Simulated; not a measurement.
The structure below was relaxed with the program, r2SCAN, PAW, cutoff 500 eV, no SOC.

```xyz
8
Lattice="2.7262 -4.7384 0.0000 2.7262 4.7384 0.0000 -2.7072 0.0000 4.3948" Properties=species:S:1:pos:R:3 pbc="T T T"
Pd     1.3726     0.4174     2.1974
Ru     1.3726    -4.2908     2.1974
Pd     0.0035    -1.9544     2.1272
Pd     2.7417    -1.9544     2.2676
Ru     2.7262     4.3626     0.0000
Pd     2.7262    -0.4330     0.0000
Ru    -1.3986     1.9263     4.3359
Ru     4.1438     1.9263     0.0589
```

Find the space group and the Wyckoff positions.

Space group C2 (No. 5); a = 5.4525 Å, b = 9.4769 Å, c = 5.1617 Å, α = γ = 90.00°, β = 121.63°

```tsv
atom	site	symmetry	x	y	z
Pd	2b	2	0.5000	0.0440	0.5000
Ru	2b	2	0.5000	0.5472	0.5000
Pd	4c	1	0.2590	0.2938	0.5160
Ru	2a	2	0.0000	0.9603	0.0000
Pd	2a	2	0.0000	0.4543	0.0000
Ru	4c	1	0.2666	0.7033	0.0134
```

Describe the coordination.

The crystal has 16 atoms in its conventional cell. Conventional cell: a = 5.4525 Å, b = 9.4769 Å, c = 5.1617 Å, α = γ = 90.00°, β = 121.63°. Pd1 is coordinated by 6 Ru at 2.710–2.726 Å and 6 Pd at 2.717–2.739 Å (anticuboctahedral). Ru1 has 4 Ru at 2.600–2.709 Å and 8 Pd at 2.709–2.760 Å (anticuboctahedral). Pd2 is surrounded by 7 Ru at 2.648–2.797 Å and 5 Pd at 2.718–2.742 Å (anticuboctahedral). Ru2 is coordinated by 6 Ru at 2.649–2.819 Å and 6 Pd at 2.649–2.727 Å (anticuboctahedral). Pd3 sees 8 Ru at 2.716–2.753 Å and 4 Pd at 2.717–2.731 Å (anticuboctahedral). Ru3 sees 3 Ru at 2.600–2.649 Å and 2 Ru at 2.819–2.838 Å and 7 Pd at 2.648–2.797 Å (anticuboctahedral). (Neighbours: up to the widest gap in distance over summed covalent radii, below 1.35, at either atom.)

These are small ordered cells, not random alloys; other orderings at the same x differ. No phonon test of stability was made. The final runs are not spin-polarised. The cell was made from Ru by this change: x(Pd) = 0.5, 8 atoms, C2.
